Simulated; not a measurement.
**Point defect Si on the Co site (Si_Co) in CoSi (P2_13)**

Computed with PBE, PAW (plane waves to 420 eV). Cell and caveats: 64-site cell; 4×4×4 shifted k-points; start: the Co site; no Hubbard U; not converged in cell size; the relaxation kept the symmetry of the starting site; flagged in the runs: a host that isn't quite at rest in this cell.

Neighbours after relaxation, in Å: of the Si atom: Si 2.46, Si 2.49, Si 2.49, Si 2.49, Co 2.55, Co 2.55, Co 2.55, Si 2.57 (the shell may go on).

Formation energies E_f are those of the neutral cell. Chemical conditions: Co-rich (Δμ(Co) = -0.12 eV, Δμ(Si) = -1.09 eV, bounded by Co2Si (Pnma); only phases computed here count, gases as isolated molecules at 0 K); Si-rich (Δμ(Co) = -1.02 eV, Δμ(Si) = -0.19 eV, bounded by fluorite-type CoSi2; only phases computed here count, gases as isolated molecules at 0 K). Reference phases: Co: hcp Co, ferromagnetic, Si: silicon.

```json
[
 {"charge": "0", "moment (μB)": "not spin-polarised", "point group": "C3", "largest move off a lattice site (Å)": "0.17", "E_f, Co-rich (eV)": "4.32", "E_f, Si-rich (eV)": "2.53"}
]
```

Point groups are those of the whole cell at tolerances of 0.03 and 0.1 Å ("near" where only the looser one holds); none is given for unsettled states.

Flagged in the runs: a host that isn't quite at rest in this cell.

All states together cost around 50 core-minutes (rough).
